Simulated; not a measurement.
The (0001) surface of corundum in its 1x1 cell (cut with top plane Al, bottom plane Al), outermost plane spacing 0.85 Å in the ideal cut

Computed with HSE06, at the PBE geometry (plane waves to 420 eV, PAW).

Slab: 30 atoms, Al12O18, 12.6 Å thick at the start; k 4x4x1, smearing 0.025 eV, dipole-corrected; single point; on the structure that PBE left under its start's symmetry; no spin, no spin-orbit, no U.

```
Quantity                                                                                     Result
-------------------------------------------------------------------  ------------------------------
surface energy (mean of both faces)                                                       1.60 J/m²
ionisation potential (bulk valence edge below the top vacuum level)                         7.73 eV
electron affinity (the ionisation potential less the bulk band gap)                        0.043 eV
gap of the slab on its k-mesh                                                               6.38 eV
highest filled level below the top vacuum level                                             7.65 eV
cost                                                                 around 10 core-minutes (rough)
```
